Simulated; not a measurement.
Input and output of a self-consistent single point for Zr3N4 (I-43d, 14 atoms in the cell) (unnamed code).

Level of theory: HSE06, PAW files made with PBE (plane waves; the unnamed code).

```
CELL_PARAMETERS angstrom
     -3.33948     3.33948     3.33948
      3.33948    -3.33948     3.33948
      3.33948     3.33948    -3.33948
ATOMIC_POSITIONS crystal
  Zr 0.87500 0.12500 0.75000
  Zr 0.62500 0.37500 0.25000
  Zr 0.75000 0.87500 0.12500
  Zr 0.25000 0.62500 0.37500
  Zr 0.12500 0.75000 0.87500
  Zr 0.37500 0.25000 0.62500
  N  0.63032 0.63032 0.63032
  N  0.36968 0.50000 0.00000
  N  0.50000 0.00000 0.86968
  N  0.00000 0.36968 0.50000
  N  0.86968 0.50000 0.00000
  N  0.13032 0.13032 0.13032
  N  0.00000 0.86968 0.50000
  N  0.50000 0.00000 0.36968
```

Reference input (self-consistent single point, DFT, PBE0, plane waves, PAW files made with PBE): basis.ecutwfc = 420 eV; kpoints.mp_grid.grid = 3 3 3; hamiltonian.xc = pbe0; hamiltonian.pseudopotentials = {kind: paw} (the program's default PAW files); scf.occupations.method = gaussian; scf.occupations.width = 0.02 eV. This run's input differs from it in these lines:

Unnamed-code input:
```diff
@@ -25,3 +25,3 @@
 hamiltonian:
-  xc: pbe0
+  xc: hse06
   pseudopotentials: { paw: { folder: ./paw }, kind: paw }
```

Output (repeated stretches shortened):

```
   [... inner SCF lines left out ...]
SCF 1 stopped early in 6 iterations: F = -28195.705138 eV  dr2 = 6.95e-6
Functional: x = pbe(κ = 0.804, μ = 0.2195149727645171) + 0.25 (exact − pbe) at short range (hse, ω = 0.20786987370883472 Å⁻¹), c = pbe(β = 0.06672455060314922); HSE06 as pw.x's `hse` composes it (authors' and Libxc's form: `xc: wpbeh`)
Exchange kernel: α = 0.2500, screened, ω = 0.2079 Å⁻¹, Wigner–Seitz truncation, v(0) = 1038.2284 eV·Å³, q-mesh 3×3×3, nearest image of the exchange supercell L = 17.35 Å, pair-density grid 24×24×24, without the augmentation charges, whose exchange [...]
SCF 2 stopped early in 6 iterations: F = -28209.799545 eV  dr2 = 1.26e-5
hybrid outer 1: dexx = +7.697e-2 eV, tail = 9.65e-5 eV
Exchange kernel: α = 0.2500, screened, ω = 0.2079 Å⁻¹, Wigner–Seitz truncation, v(0) = 1038.2284 eV·Å³, q-mesh 3×3×3, nearest image of the exchange supercell L = 17.35 Å, pair-density grid 24×24×24, without the augmentation charges, whose exchange [...]
SCF 3 converged in 5 iterations: F = -28209.798708 eV  dr2 = 4.89e-10
hybrid outer 2: dexx = +1.638e-6 eV, tail = 1.31e-8 eV, Δε = 1.74e-3 eV (about 2.36e-5 eV left of the loop's levels), ΔF = 6.69e-5 eV/Å (tail 1.25e-5)
hybrid SCF converged: 2 outer / 11 inner (+6 warm-up), last move |dexx| = 1.64e-6 eV, tail = 1.31e-8 eV
Stability not checked (fock_operator)
Free energy (F): -28209.798708 eV
Frozen-core exchange: fock
Internal energy: -28209.798708 eV  (E = F + TS)
E sigma→0 (E₀):  -28209.798708 eV
Fermi energy:    16.995596 eV
--- Forces (eV/Å), atoms counted from 1 ---
  atom   1  Zr    -0.00000000     0.00000000    -0.00000000
  atom   2  Zr     0.00000000    -0.00000000     0.00000000
  atom   3  Zr     0.00000000     0.00000000     0.00000000
  atom   4  Zr     0.00000000    -0.00000000     0.00000000
   [... lines left out ...]
  atom  14  N     -0.13103494    -0.13103494     0.13103494
--- Stress (GPa, compression-positive) ---
        8.410707      -0.000000      -0.000000
        0.000000       8.410707       0.000000
        0.000000      -0.000000       8.410707
  P = ⅓ Tr σ = 8.4107 GPa (84.107 kbar)
  The stress holds the Pulay correction. Without it, at fixed plane waves, as pw.x and ABINIT print it: P = 8.1969 GPa
```

The run converged, with 17 iterations in all over 3 SCF loops. Against the reference run the pressure goes from 8.64 to 8.41 GPa, the largest force moves little (0.224 to 0.227 eV/Å) and the gap on the mesh goes from 2.239 to 1.538 eV.

The starting cell comes from a database of computed structures (which also holds hypothetical and non-ambient phases and stackings), without a prior relaxation at this level. Its lattice was rescaled by a random factor within 2.5 % of one. With a pressure of about 8 GPa the cell is away from its equilibrium volume at this level. The unnamed code's pressure includes its estimate of the finite-basis (Pulay) stress.

Cost on one core of a shared machine: roughly 40 s.
